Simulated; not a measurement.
Response to strain in CdSe

Consider CdSe in the zinc blende structure (space group F-43m, No. 216).

```
CdSe
1.0
    0.00000     3.09821     3.09821
    3.09821     0.00000     3.09821
    3.09821     3.09821     0.00000
Cd Se
1 1
Direct
  0.00000   0.00000   0.00000
  0.25000   0.25000   0.25000
```

Cartesian axes are those of the cell as printed.

Strains are applied to the cell and any free atomic positions relax; under biaxial strain the out-of-plane vector relaxes too.

Computed with an electronic-structure code, PBE, PAW, cutoff 420 eV, without spin-orbit coupling.

```json
[
 {"biaxial strain, plane normal [001], relaxed out of plane (%)": "0", "band gap (eV)": "0.49"},
 {"biaxial strain, plane normal [001], relaxed out of plane (%)": "0.5", "band gap (eV)": "0.46"},
 {"biaxial strain, plane normal [001], relaxed out of plane (%)": "1", "band gap (eV)": "?"},
 {"biaxial strain, plane normal [001], relaxed out of plane (%)": "1.5", "band gap (eV)": "0.41"},
 {"biaxial strain, plane normal [001], relaxed out of plane (%)": "2", "band gap (eV)": "0.38"},
 {"biaxial strain, plane normal [001], relaxed out of plane (%)": "2.5", "band gap (eV)": "0.35"},
 {"biaxial strain, plane normal [001], relaxed out of plane (%)": "3", "band gap (eV)": "0.33"}
]
```

Question: Fit E_g = E₀ + Dε (ε in %) to the rows shown and predict the withheld row.

Answer: Least squares on the printed values gives E₀ = 0.49 eV, D = -53.9 meV per % of strain (largest residual 0.00 eV); this predicts 0.43 eV, and the run gives 0.44 eV, in agreement.

No phonon test of stability was made.
